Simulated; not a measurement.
Consider PbZrO3 (space group Amm2, No. 38; a = 4.133 Å, b = 5.894 Å, c = 6.024 Å), in a polar cell of five atoms, not the antiferroelectric Pbam phase found at room temperature. Axes: x, y, z lie along a, b, c of the conventional cell.

The change: uniaxial stress, 1 GPa compression along x; all other stress components relax to zero.

Calculations: unnamed code, r2SCAN, PAW, cutoff 500 eV, no spin-orbit coupling, earlier PAW set.

Base, band edges from the VBM (valence, conduction): T -0.28, 6.32; Z 0.00, 3.66; R -0.56, 4.94; S -0.25, 3.12; Γ -0.80, 3.97; Y -0.37, 4.91; E₀ -0.28, 6.30; A₀ -0.28, 6.30; Σ₀ -0.37, 4.91; C₀ -0.37, 4.91 eV.

Q: Give the band edges at the high-symmetry points of the new zone, measured from its valence-band maximum.

A: 
```json
[
 {"point": "Γ", "valence edge (eV)": "-0.83", "conduction edge (eV)": "3.96"},
 {"point": "Y", "valence edge (eV)": "-0.41", "conduction edge (eV)": "4.89"},
 {"point": "C₀", "valence edge (eV)": "-0.41", "conduction edge (eV)": "4.88"},
 {"point": "Σ₀", "valence edge (eV)": "-0.41", "conduction edge (eV)": "4.88"},
 {"point": "Z", "valence edge (eV)": "0.00", "conduction edge (eV)": "3.63"},
 {"point": "A₀", "valence edge (eV)": "-0.32", "conduction edge (eV)": "6.31"},
 {"point": "E₀", "valence edge (eV)": "-0.32", "conduction edge (eV)": "6.31"},
 {"point": "T", "valence edge (eV)": "-0.31", "conduction edge (eV)": "6.33"},
 {"point": "S", "valence edge (eV)": "-0.27", "conduction edge (eV)": "3.12"},
 {"point": "R", "valence edge (eV)": "-0.57", "conduction edge (eV)": "4.90"}
]
```

The gap is 3.12 eV, indirect, Z → S.

With Pb present, leaving out spin-orbit coupling can change the band edges. Load acts through the strain it causes; cell and atoms are relaxed under it. Beyond what the load breaks, stability against distortions was not tested.
